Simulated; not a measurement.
## Mn3Ir (space group P6_3/mmc, No. 194; non-magnetic; a cell from a computed database, its experimental status unchecked)

Space group P6₃/mmc (No. 194); a = 5.105 Å, b = 5.105 Å, c = 3.997 Å, α = 90.00°, β = 90.00°, γ = 120.00°

```json
[
 {"atom": "Mn", "site": "6h", "symmetry": "mm2", "x": "0.3137", "y": "0.1569", "z": "0.2500"},
 {"atom": "Ir", "site": "2c", "symmetry": "-6m2", "x": "0.3333", "y": "0.6667", "z": "0.2500"}
]
```

Level of theory: PBEsol, PAW, 420 eV (no spin-orbit coupling). k-mesh 11×11×12 (Γ-centred); smearing 0.05 eV (Fermi–Dirac).

```yaml
volume_per_atom: 11.28 Å³
density: 13.14 g/cm³
band_gap: zero
total_energy: -5851.525 eV/atom (σ→0; compares only within this code and set-up)
```

Whether these cells are dynamically stable was not tested. Starting moments died away, wholly or in part, for the base; another magnetic solution may exist. The final runs are not spin-polarised.
